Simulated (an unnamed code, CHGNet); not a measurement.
## How the lattice parameter c of SrO2 (I4/mmm, No. 139; structure not from a measured cell) moves with the method

No measured value is used here.

```json
[
 {"level (code)": "CHGNet-r²SCAN", "value (Å)": "6.624"},
 {"level (code)": "PBE (unnamed code)", "value (Å)": "___"},
 {"level (code)": "PBE-D4 (unnamed code)", "value (Å)": "6.725"},
 {"level (code)": "r²SCAN+rVV10 (unnamed code)", "value (Å)": "6.626"},
 {"level (code)": "HSE06 (unnamed code)", "value (Å)": "6.698"}
]
```

Q: Fill in the missing entries.

A: 
- PBE (unnamed code), value (Å): 6.814

CHGNet-r²SCAN, PBE, PBE-D4, r²SCAN+rVV10, HSE06: the relaxation could not lower the start's symmetry, so the cell can be a saddle point above a distorted one. K meshes differ between the levels. The unnamed code's density-functional and Hartree–Fock values are scalar-relativistic unless marked +SOC, with PAW data made under PBE.

Machine-learned potentials (CHGNet-r²SCAN) are trained on DFT data: a solid inside that data is no test of them.
